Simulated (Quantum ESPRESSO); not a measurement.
## Quantum ESPRESSO run on TiTc (Pm-3m, 2 atoms in the cell): self-consistent single point

Method of the run: LDA (PZ), GBRV 1.5 ultrasoft (LDA) pseudopotentials (plane waves; Quantum ESPRESSO).

The input file:

```fortran
&CONTROL
    calculation = 'scf'
    prefix = 'pwscf'
    outdir = './work'
    pseudo_dir = './'
    verbosity = 'high'
    tprnfor = .true.
    tstress = .true.
/
&SYSTEM
    ibrav = 0
    nat = 2
    ntyp = 2
    ecutwfc = 50
    ecutrho = 400
    occupations = 'smearing'
    smearing = 'fd'
    degauss = 0.0073499
/
&ELECTRONS
    conv_thr = 1.0d-10
/
ATOMIC_SPECIES
Ti    47.8670  ti_lda_v1.4.uspp.F.UPF
Tc    97.9072  tc_lda_v1.uspp.F.UPF
CELL_PARAMETERS {bohr}
   5.865243129     0.000000000     0.000000000
   0.000000000     5.865243129     0.000000000
   0.000000000     0.000000000     5.865243129
ATOMIC_POSITIONS {crystal}
Ti    0.500000000    0.500000000    0.500000000
Tc    0.000000000    0.000000000    0.000000000
K_POINTS {automatic}
9 9 9  0 0 0
```

Log, with long lists cut:

```
     Message from routine setup:
     using ibrav=0 with symmetry is DISCOURAGED, use correct ibrav instead
     G-vector sticks info
     --------------------
     sticks:   dense  smooth     PW     G-vecs:    dense   smooth      PW
     Sum        1093     553    177                27201     9771    1743

     bravais-lattice index     =            0
     lattice parameter (alat)  =       5.8652  a.u.
     unit-cell volume          =     201.7707 (a.u.)^3
     number of atoms/cell      =            2
     number of atomic types    =            2
     number of electrons       =        27.00
     number of Kohn-Sham states=           18
     kinetic-energy cutoff     =      50.0000  Ry
     charge density cutoff     =     400.0000  Ry
     scf convergence threshold =      1.0E-10
     mixing beta               =       0.7000
     number of iterations used =            8  plain     mixing
     Exchange-correlation= SLA  PZ   NOGX NOGC
                           (   1   1   0   0   0   0   0)

     crystal axes: (cart. coord. in units of alat)
               a(1) = (   1.000000   0.000000   0.000000 )
               a(2) = (   0.000000   1.000000   0.000000 )
               a(3) = (   0.000000   0.000000   1.000000 )

     reciprocal axes: (cart. coord. in units 2 pi/alat)
               b(1) = (  1.000000  0.000000  0.000000 )
               b(2) = (  0.000000  1.000000  0.000000 )
               b(3) = (  0.000000  0.000000  1.000000 )

     ./ti_lda_v1.4.uspp.F.UPF
     Pseudo is Ultrasoft + core correction, Zval = 12.0
     Using radial grid of  851 points,  6 beta functions with:
     Q(r) pseudized with  6 coefficients,  rinner =    1.000   1.000   1.000
                                                       1.000   1.000

     ./tc_lda_v1.uspp.F.UPF
     Pseudo is Ultrasoft + core correction, Zval = 15.0
     Using radial grid of  965 points,  6 beta functions with:
     Q(r) pseudized with  8 coefficients,  rinner =    1.300   1.300   1.300
                                                       1.300   1.300

     atomic species   valence    mass     pseudopotential
     Ti               12.00    47.86700     Ti( 1.00)
     Tc               15.00    97.90720     Tc( 1.00)

     48 Sym. Ops., with inversion, found

   Cartesian axes

     site n.     atom                  positions (alat units)
         1        Ti     tau(   1) = (   0.5000000   0.5000000   0.5000000  )
         2        Tc     tau(   2) = (   0.0000000   0.0000000   0.0000000  )

   Crystallographic axes

     site n.     atom                  positions (cryst. coord.)
         1        Ti     tau(   1) = (  0.5000000  0.5000000  0.5000000  )
         2        Tc     tau(   2) = (  0.0000000  0.0000000  0.0000000  )

     number of k points=    35  Fermi-Dirac smearing, width (Ry)=  0.0073
                       cart. coord. in units 2pi/alat
        k(    1) = (   0.0000000   0.0000000   0.0000000), wk =   0.0027435
        k(    2) = (   0.0000000   0.0000000   0.1111111), wk =   0.0164609
        k(    3) = (   0.0000000   0.0000000   0.2222222), wk =   0.0164609
   [... 32 lines left out ...]

     Dense  grid:    27201 G-vectors     FFT dimensions: (  40,  40,  40)

     Smooth grid:     9771 G-vectors     FFT dimensions: (  27,  27,  27)

     Initial potential from superposition of free atoms

     starting charge      24.9999, renormalised to      27.0000

     negative rho (up, down):  1.324E-01 0.000E+00

     Self-consistent Calculation

     iteration #  1     ecut=    50.00 Ry     beta= 0.70
     Davidson diagonalization with overlap

---- Real-time Memory Report at c_bands before calling an iterative solver
           129 MiB given to the printing process from OS
            36 MiB allocation reported by mallinfo(arena+hblkhd)
------------------
     ethr =  1.00E-02,  avg # of iterations =  2.1

     negative rho (up, down):  1.344E-01 0.000E+00

     total energy              =    -291.67001058 Ry
     estimated scf accuracy    <       3.71722859 Ry

     iteration #  2     ecut=    50.00 Ry     beta= 0.70
     Davidson diagonalization with overlap

---- Real-time Memory Report at c_bands before calling an iterative solver
           144 MiB given to the printing process from OS
            44 MiB allocation reported by mallinfo(arena+hblkhd)
------------------
     ethr =  1.00E-02,  avg # of iterations =  3.4

     negative rho (up, down):  1.264E-01 0.000E+00

     total energy              =    -292.05048381 Ry
     estimated scf accuracy    <      14.62292645 Ry

     iteration #  3     ecut=    50.00 Ry     beta= 0.70
     Davidson diagonalization with overlap

---- Real-time Memory Report at c_bands before calling an iterative solver
           144 MiB given to the printing process from OS
            44 MiB allocation reported by mallinfo(arena+hblkhd)
------------------
     ethr =  1.00E-02,  avg # of iterations =  3.7

     negative rho (up, down):  1.250E-01 0.000E+00

     total energy              =    -293.67558090 Ry
     estimated scf accuracy    <       0.05419822 Ry

   [... 13 blocks of this kind left out ...]

     iteration # 17     ecut=    50.00 Ry     beta= 0.70
     Davidson diagonalization with overlap

---- Real-time Memory Report at c_bands before calling an iterative solver
           147 MiB given to the printing process from OS
            46 MiB allocation reported by mallinfo(arena+hblkhd)
------------------
     ethr =  2.25E-12,  avg # of iterations =  4.6

     negative rho (up, down):  1.268E-01 0.000E+00

     total energy              =    -293.71447623 Ry
     estimated scf accuracy    <          4.3E-09 Ry

     iteration # 18     ecut=    50.00 Ry     beta= 0.70
     Davidson diagonalization with overlap

---- Real-time Memory Report at c_bands before calling an iterative solver
           147 MiB given to the printing process from OS
            46 MiB allocation reported by mallinfo(arena+hblkhd)
------------------
     ethr =  2.25E-12,  avg # of iterations =  4.3

     negative rho (up, down):  1.268E-01 0.000E+00

     End of self-consistent calculation

          k = 0.0000 0.0000 0.0000 (  1213 PWs)   bands (ev):

   -47.9153 -37.6577 -19.9632 -19.9632 -19.9632 -14.1154 -14.1154 -14.1154
    11.6182  14.0409  14.0409  17.7745  17.7745  17.7745  20.5466  20.5466
    22.2845  22.2845

     occupation numbers
     1.0000   1.0000   1.0000   1.0000   1.0000   1.0000   1.0000   1.0000
     1.0000   1.0000   1.0000   0.9195   0.9195   0.9195   0.0000   0.0000
     0.0000   0.0000

          k = 0.0000 0.0000 0.1111 (  1213 PWs)   bands (ev):

   -47.9133 -37.6562 -19.9842 -19.9591 -19.9591 -14.1448 -14.1174 -14.1174
    11.8724  14.1684  14.2335  17.7369  17.7369  17.8695  20.2926  20.6367
    21.7967  21.7967

     occupation numbers
     1.0000   1.0000   1.0000   1.0000   1.0000   1.0000   1.0000   1.0000
     1.0000   1.0000   1.0000   0.9433   0.9433   0.8155   0.0000   0.0000
     0.0000   0.0000

   [... 33 blocks of this kind left out ...]

     the Fermi energy is    18.0181 ev

!    total energy              =    -293.71447624 Ry
     estimated scf accuracy    <          2.3E-11 Ry
     smearing contrib. (-TS)   =      -0.00382529 Ry
     internal energy E=F+TS    =    -293.71065095 Ry

     The total energy is F=E-TS. E is the sum of the following terms:
     one-electron contribution =     -61.66545789 Ry
     hartree contribution      =      45.58661638 Ry
     xc contribution           =     -49.90728212 Ry
     ewald contribution        =    -227.72452731 Ry

     convergence has been achieved in  18 iterations

     negative rho (up, down):  1.268E-01 0.000E+00

     Forces acting on atoms (cartesian axes, Ry/au):

     atom    1 type  1   force =     0.00000000    0.00000000    0.00000000
     atom    2 type  2   force =     0.00000000    0.00000000    0.00000000

     Total force =     0.000000     Total SCF correction =     0.000000

     negative rho (up, down):  1.268E-01 0.000E+00
          total   stress  (Ry/bohr**3)                   (kbar)     P=     -123.73
  -0.00084110   0.00000000   0.00000000         -123.73        0.00        0.00
   0.00000000  -0.00084110   0.00000000            0.00     -123.73        0.00
   0.00000000   0.00000000  -0.00084110            0.00        0.00     -123.73

   JOB DONE.
```

The run converged in 18 iterations.

The starting cell comes from a database of computed structures (which also holds hypothetical and non-ambient phases and stackings), without a prior relaxation at this level. Its lattice was rescaled by up to half a per cent. Spin polarisation is off. With a pressure of about -12 GPa the cell is away from its equilibrium volume at this level.

Cost on one core of a shared machine: roughly 30 s.
